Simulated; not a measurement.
Task: Name crystals whose logarithmic mean phonon energy lies between 13.8 and 22 meV and whose resistivity at 300 K lies between 9 and 14.1 μΩ·cm, by PBEsol, DFPT electron-phonon coupling, linearised Boltzmann equation run with an electronic-structure code.

Result: Many crystals can fit; among those computed here:
- ZrRh₃ (Pm-3m): 19.1 meV, 11.5 μΩ·cm
- Re (P6_3/mmc): 15.4 meV, 12.6 μΩ·cm
- ScPd3 (Pm-3m): 14.0 meV, 11.5 μΩ·cm
- VPt (P4/mmm): 21 meV, 12.0 μΩ·cm
- ZrH2 (I4/mmm): 22 meV, 12.4 μΩ·cm

Metals; harmonic phonons alone scatter; means over directions. Halving the electron mesh moves these values by up to 7 %; q meshes are mostly untested. Some of the runs warned that the eigensolver left states short of its tolerance. Spin-orbit coupling is left out.

Formula and space group known from diffraction (Crystallography Open Database), not checked to be the room-temperature form: ScPd3 (Pm-3m), VPt (P4/mmm), ZrH2 (I4/mmm), ZrRh3 (Pm-3m). Treated as nonmagnetic (a ferromagnetic start lost its moment, other orders weren't tried): VPt (P4/mmm). The missing spin-orbit coupling matters most for Re (P6_3/mmc), VPt (P4/mmm).
